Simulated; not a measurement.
A computed series for Ru: response to strain

Consider Ru in the hcp (Mg type) structure (space group P6_3/mmc, No. 194; a = 2.691 Å, c = 4.249 Å; relaxed with 0.1 eV smearing). Axes: x lies along a and z along c of the hexagonal cell.

Strains are applied to the cell and any free atomic positions relax.

Level of theory: DFT with PBEsol, PAW potentials and a 420 eV plane-wave cutoff, spin-orbit coupling left out.

Candidates:
(a) tensor shear ε_xz = +0.57 %
(b) tensor shear ε_xz = +2.00 %
(c) tensor shear ε_xz = +1.43 %
(d) tensor shear ε_xz = +0.29 %
(e) tensor shear ε_xz = +1.14 %

Notes on the quantities. energy relative to the base: free energy F.

Q: Order them by energy relative to the base, lowest first.

A: (d) tensor shear ε_xz = +0.29 % (+0.3 meV/atom), (a) tensor shear ε_xz = +0.57 % (+1.1 meV/atom), (e) tensor shear ε_xz = +1.14 % (+4.4 meV/atom), (c) tensor shear ε_xz = +1.43 % (+7.0 meV/atom), (b) tensor shear ε_xz = +2.00 % (+14 meV/atom)

Whether these cells are dynamically stable was not tested. All final runs are without spin polarisation.
